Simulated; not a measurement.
Base system: BN in the zinc blende structure (space group F-43m, No. 216; a = 3.6241 Å). Axes: x, y, z lie along the cube axes.

Computed with PBE, no SOC, earlier PAW set.

A first run, uniaxial strain ε_zz = −0.90 %, gives secant values C11 ≈ 790 GPa and C12 ≈ 170 GPa from its stress. A second run applies uniaxial stress, 3 GPa compression along x.

### Question
What does linear elasticity predict for Young's modulus in the second run, and what does the run give?

### Answer
Linear elasticity: (C11 − C12)(C11 + 2 C12)/(C11 + C12) = 730 GPa. The run gives 720 GPa; any difference comes from nonlinear terms at these strains and numerical noise.

Beyond what the load breaks, stability against distortions was not tested.
